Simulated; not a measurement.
Start of a relaxation of (Ga,Si)(P,Si) alloy cell GaPSi2 (zinc blende start), prepared with a machine-learned potential:

```xyz
32
Lattice="-5.4867 5.4843 5.4866 5.4821 -5.4890 5.4868 5.4898 5.4921 -5.4913" Properties=species:S:1:pos:R:3 pbc="T T T"
Si     5.5066     2.7252    -2.7688
Si     5.5074     0.0070     0.0072
Si     5.4846    -2.6967     2.7447
Ga     2.7074     5.4910    -2.7370
Ga    -0.0010    -0.0321    -0.0047
Ga     2.7607     2.7225     0.0080
Ga     2.7597    -0.0141     2.7292
Si     5.4974     2.7424     2.7431
Si     2.7202    -2.7483     5.4076
Si    -0.0024     5.5005    -0.0357
Ga    -0.0075     2.7611     2.7464
Ga     2.7660     5.5181     2.7500
Ga    -0.0063     0.0055     5.5212
Si     2.7576     2.7407     5.5743
Ga    -2.7313     5.4857     2.7085
Si    -2.7631     2.7338     5.4374
P      1.3072    -1.4527     4.1123
Si     6.8444     1.4172     1.3124
P      1.3117     4.1195    -1.3702
P     -1.4393     1.3541     4.1738
Si     1.3608     1.3577     1.3970
P      4.1939     4.1168     1.4410
Si     4.1117     1.4109     4.1530
P     -4.1374     4.0416     4.0892
Si    -1.3774     4.1106     1.2635
Si     1.3681     6.8672     1.3133
Si     1.3957     4.1180     4.2068
P      4.1565    -4.0282     4.1007
P      1.3413     1.4578     6.8962
P      4.1243     4.0518    -4.0618
Si     4.1879     1.3545    -1.3722
Si     4.1180    -1.3903     1.2984
```

These are PBE (plane waves to 420 eV, PAW) values and carry that method's errors. Spin–orbit coupling is left out. Its k-point mesh 3×3×3, Fermi–Dirac width 0.01 eV.

Held fixed: nothing of the cell; free forces relaxed under 0.03 eV/Å.

### Question
What does it relax into, and how much energy is released?

### Answer
The energy falls by 0.176 eV, and the end has space group P1.

```xyz
32
Lattice="-5.4890 5.4909 5.4932 5.4886 -5.4903 5.4923 5.4834 5.4847 -5.4926" Properties=species:S:1:pos:R:3 pbc="T T T"
Si     5.5057     2.6898    -2.7728
Si     5.5026     0.0147    -0.0021
Si     5.4671    -2.6912     2.7324
Ga     2.6948     5.5071    -2.7512
Ga     0.0435     0.0018     0.0326
Ga     2.7491     2.6899     0.0651
Ga     2.7506     0.0003     2.7273
Si     5.4953     2.7471     2.7496
Si     2.7361    -2.7305     5.3938
Si    -0.0200     5.4845    -0.0434
Ga    -0.0256     2.7672     2.7639
Ga     2.7359     5.4835     2.7692
Ga    -0.0098     0.0029     5.5314
Si     2.7504     2.7513     5.5893
Ga    -2.6897     5.4856     2.7152
Si    -2.7547     2.7168     5.4352
P      1.3571    -1.4214     4.0621
Si     6.8475     1.4078     1.3137
P      1.3209     4.1115    -1.3670
P     -1.4226     1.3650     4.1512
Si     1.3354     1.3657     1.4437
P      4.1764     4.1198     1.4611
Si     4.1070     1.3857     4.1544
P     -4.1127     4.0653     4.0691
Si    -1.4039     4.1051     1.2676
Si     1.3865     6.8445     1.3037
Si     1.3886     4.1155     4.2190
P      4.1396    -4.0596     4.0709
P      1.3693     1.4369     6.9411
P      4.1158     4.0498    -4.0576
Si     4.1534     1.3825    -1.3700
Si     4.1063    -1.3721     1.3151
```
